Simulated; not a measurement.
Worked example: self-consistent single point of a (001) slab of Mg3Sb2 (cut from a parent of space group no. 164; 5 atoms in the cell) in the unnamed code.

Level of theory: PBE (plane waves, PAW; the unnamed code).

```yaml
crystal:
  lattice:
    - [4.54632, 0.00000, 0.00000]
    - [-2.27316, 3.93723, 0.00000]
    - [0.00000, 0.00000, 19.27649]
  atoms:
    - { symbol: Mg, position: [0.00000, 0.00000, 0.50000] }
    - { symbol: Mg, position: [0.33333, 0.66667, 0.36314] }
    - { symbol: Mg, position: [0.66667, 0.33333, 0.63686] }
    - { symbol: Sb, position: [0.33333, 0.66667, 0.58526] }
    - { symbol: Sb, position: [0.66667, 0.33333, 0.41474] }
```

Reference input (self-consistent single point, DFT, PBE, plane waves, default PAW files): basis.ecutwfc = 30.9 Ry; kpoints.mp_grid.grid = 6 6 1; hamiltonian.xc = pbe; hamiltonian.pseudopotentials = {kind: paw} (the program's default PAW files); scf.occupations.method = fermi_dirac; scf.occupations.width = 0.0015 Ry. This run's input differs from it in these lines:

Unnamed-code input:
```diff
@@ -15,3 +15,3 @@
 kpoints:
-  mp_grid: { grid: [6, 6, 1] }
+  mp_grid: { grid: [8, 8, 1] }
 hamiltonian:
```

The program printed (abridged):

```
SCF iter   1: F=—  HF=-18740.944281 eV  |F-HF|=—  |Δ(HF+E_count)|=         —  Δρ=1.97e-3  dr2=2.51e-2  ethr=1.77e-3  ⟨swp⟩=10.1  Hψ=1820  notcnv=0
all-band conjugate gradients solve this SCF's bands
preconditioner: auto → Resta (q_TF=auto, 2.038 Å⁻¹)
SCF iter   2: F=—  HF=-18740.949002 eV  |F-HF|=—  |Δ(HF+E_count)|=   4.72e-3  Δρ=1.11e-3  dr2=6.32e-3  ethr=4.18e-5  ⟨swp⟩=3.0  Hψ=618  notcnv=0  defer=12
   [... lines left out ...]
SCF iter   4: F=—  HF=-18740.951238 eV  |F-HF|=—  |Δ(HF+E_count)|=   5.99e-5  Δρ=1.09e-4  dr2=5.64e-5  ethr=3.83e-6  ⟨swp⟩=2.2  Hψ=453  notcnv=0  defer=12
SCF iter   5: F=—  HF=-18740.951334 eV  |F-HF|=—  |Δ(HF+E_count)|=   9.64e-5  Δρ=2.25e-5  dr2=4.03e-6  ethr=9.40e-8  ⟨swp⟩=2.2  Hψ=559  notcnv=0  defer=12
SCF iter   6: F=—  HF=-18740.951336 eV  |F-HF|=—  |Δ(HF+E_count)|=   2.44e-6  Δρ=7.09e-6  dr2=3.19e-7  ethr=6.72e-9  ⟨swp⟩=2.1  Hψ=477  notcnv=0  defer=12
SCF iter   7: F=-18740.951337 eV  HF=-18740.951337 eV  |F-HF|=1.11e-8  |Δ(HF+E_count)|=   3.78e-7  Δρ=2.75e-6  dr2=3.90e-8  ethr=1.67e-10  ⟨swp⟩=12.9  Hψ=1713  notcnv=0
SCF 1 converged in 7 iterations: F = -18740.951337 eV  dr2 = 3.90e-8
Free energy (F): -18740.951337 eV
Internal energy: -18740.951226 eV  (E = F + TS)
E sigma→0 (E₀):  -18740.951282 eV
Entropy (-TS):   -0.000110 eV (-0.022 meV/atom)
Fermi energy:    0.703425 eV
--- Forces (eV/Å), atoms counted from 1 ---
  atom   1  Mg     0.00000000     0.00000000     0.00000000
  atom   2  Mg     0.00000000    -0.00000000     0.38248425
  atom   3  Mg    -0.00000000     0.00000000    -0.38248425
  atom   4  Sb     0.00000000     0.00000000     0.45871263
  atom   5  Sb    -0.00000000     0.00000000    -0.45871263
--- Stress (GPa, compression-positive) ---
       -0.335109       0.000000       0.000000
        0.000000      -0.335109       0.000000
        0.000000      -0.000000      -0.237030
  P = ⅓ Tr σ = -0.3024 GPa (-3.024 kbar)
  The stress holds the Pulay correction. Without it, at fixed plane waves, as pw.x and ABINIT print it: P = -0.3083 GPa
```

The run converged in 7 iterations. Against the reference run the free energy drops by 3.6 meV/atom, the largest force hardly changes (0.455 to 0.459 eV/Å) and the gap on the mesh moves little (0.208 to 0.213 eV).

The starting cell has typed, rounded lattice constants, without a prior relaxation at this level. The slab is cut from that crystal, and its faces are unrelaxed. Its lattice was rescaled by up to half a per cent. Spin-orbit coupling is off.
